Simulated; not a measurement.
```yaml
crystal:
  lattice:
    - [2.78594, 0.00000, 0.00000]
    - [-1.39297, 2.41270, 0.00000]
    - [0.00000, 0.00000, 11.44264]
  atoms:
    - { symbol: Pd, position: [0.00000, 0.00000, 0.00069] }
    - { symbol: Pd, position: [0.66667, 0.33333, 0.20091] }
    - { symbol: Pd, position: [0.33333, 0.66667, 0.40000] }
    - { symbol: Pd, position: [0.00000, 0.00000, 0.59909] }
    - { symbol: Pd, position: [0.66667, 0.33333, 0.79931] }
```

Method: PBE (plane waves to 420 eV, PAW). Scalar-relativistic, without spin–orbit coupling. Its k-point mesh 27×27×10, Fermi–Dirac width 0.1 eV.

Which polytype is this, and how does it compare with the cubic form?

Pd 5H (hccch), stacking ACBAC, hexagonality 40 %, space group P-3m1 (a stacking that need not occur in nature); +12 meV/atom against 3C, layer spacing over a = 0.8215 (ideal 0.8165).
